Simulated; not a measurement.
A structure of GaN 3C slid on a glide plane (in a parent form that need not be the stable one) off equilibrium:

```
CELL_PARAMETERS angstrom
      3.21627     0.00000     0.00000
     -1.60813     2.78537     0.00000
      1.28651     0.00000    15.75644
ATOMIC_POSITIONS crystal
  Ga 0.00000 0.00000 0.00000
  N  0.95000 0.00000 0.12500
  Ga 0.26667 0.66667 0.16667
  N  0.21667 0.66667 0.29167
  Ga 0.53333 0.33333 0.33333
  N  0.48333 0.33333 0.45833
  Ga 0.80000 0.00000 0.50000
  N  0.75000 0.00000 0.62500
  Ga 0.06667 0.66667 0.66667
  N  0.01667 0.66667 0.79167
  Ga 0.33333 0.33333 0.83333
  N  0.28333 0.33333 0.95833
```

All values below come from PBE (plane waves to 420 eV, PAW). Scalar-relativistic, without spin–orbit coupling. Its k-point mesh 9×9×2, Fermi–Dirac width 0.01 eV.

Problem. What forces act on the atoms (eV/Å, in the order given)?

Solution. 
```tsv
atom	Fx	Fy	Fz
Ga1	-21.168	-60.239	43.283
N2	-0.305	-0.906	0.324
Ga3	0.031	0.027	0.110
N4	-0.019	-0.046	-0.049
Ga5	0.003	0.011	0.056
N6	-0.002	-0.004	-0.056
Ga7	0.001	0.001	0.057
N8	0.001	0.003	-0.056
Ga9	0.001	0.007	0.061
N10	0.009	0.032	-0.037
Ga11	0.132	0.419	0.039
N12	21.315	60.694	-43.731
```
